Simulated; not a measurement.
Start of a relaxation of wurtzite AlN, (10-10) cell, strained to AlN -3.0% (held in plane at the lattice of AlN strained by -3 %):

```
CELL_PARAMETERS angstrom
      3.03632     0.00000     0.00000
      0.00000     4.86761     0.00000
      0.00000     0.00000     5.53562
ATOMIC_POSITIONS crystal
  Al 0.00000 0.00000 0.00000
  N  0.00000 0.37600 0.00000
  Al 0.50000 0.50000 0.16667
  N  0.50000 0.87600 0.16667
  Al 0.50000 0.00000 0.50000
  N  0.50000 0.37600 0.50000
  Al 0.00000 0.50000 0.66667
  N  0.00000 0.87600 0.66667
```

Level of theory: PBE (plane waves to 420 eV, PAW). No spin–orbit coupling. Its k-point mesh 10×7×6, Fermi–Dirac width 0.01 eV.

Held fixed: cell quantities a, b, angles; free forces relaxed under 0.01 eV/Å.

Problem. What does it relax into, and how much energy is released?

Solution. The energy falls by 0.119 eV, and the end has space group Cmc2_1, which the start had and the run cannot lower.

```
CELL_PARAMETERS angstrom
      3.03632     0.00000     0.00000
      0.00000     4.86761     0.00000
      0.00000     0.00000     5.52698
ATOMIC_POSITIONS crystal
  Al 0.00000 0.99444 0.99843
  N  0.00000 0.38156 0.99537
  Al 0.50000 0.49444 0.16824
  N  0.50000 0.88156 0.17129
  Al 0.50000 0.99444 0.49843
  N  0.50000 0.38156 0.49537
  Al 0.00000 0.49444 0.66824
  N  0.00000 0.88156 0.67129
```
